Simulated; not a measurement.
The reference is ZrS2 in the CdI2 type structure (space group P-3m1, No. 164; a = 3.6348 Å, c = 5.7196 Å; layered, stacked along the Cartesian z axis). Axes: x lies along a and z along c of the hexagonal cell.

Level of theory: PBE-D3(BJ), PAW, cutoff 420 eV, no spin-orbit coupling.

Now apply this change: the cell is compressed by 3.00 % along x with no lateral relaxation, atoms relaxed at fixed cell.

Question: Predict the stress tensor and what it implies for the stiffness.

Answer: Stress of the strained cell less that of the base (GPa, compression positive):
```
   4.50    0.00    0.00
   0.00    0.83   -0.14
   0.00   -0.14    0.30
```

Then −Δσ_ii/ε with ε = -0.0300 gives secant stiffness values (nonlinear terms included at this strain): C11 ≈ 150 GPa, C12 ≈ 28 GPa and C13 ≈ 10 GPa.

As a check, the harmonic strain energy −½ V₀ Δσ:ε is 9.2 meV/atom; the computed energy rise is 8.9 meV/atom.

Stability against distortions was not tested.
